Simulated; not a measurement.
**Response to strain in WSe2**

Consider WSe$_{2}$ (space group P6_3/mmc, No. 194; a = 3.230 Å, c = 12.411 Å; layered, stacked along the Cartesian z axis). Axes: x lies along a and z along c of the hexagonal cell.

Strains are applied to the cell and any free atomic positions relax; under biaxial strain the out-of-plane vector relaxes too.

Method: PBEsol-D3(BJ), PAW, 420 eV (spin-orbit coupling left out).

| biaxial strain, plane normal [001], relaxed out of plane (%) | out-of-plane strain (%) |
|---|---|
| 0 | 0.00 |
| 0.6 | -0.24 |
| 1.2 | -0.48 |
| 1.8 | -0.71 |
| 2.4 | ? |
| 3 | -1.16 |

### Question
Fit ε⊥ = −νε + γε² (strains in %) to the rows shown and predict the withheld row.

### Answer
Least squares on the printed values gives ν = 0.41 (the biaxial Poisson response) and γ = 0.007 (largest residual 0.00 %); this predicts -0.94 %, and the run gives -0.94 %, in agreement.

Whether these cells are dynamically stable was not tested.
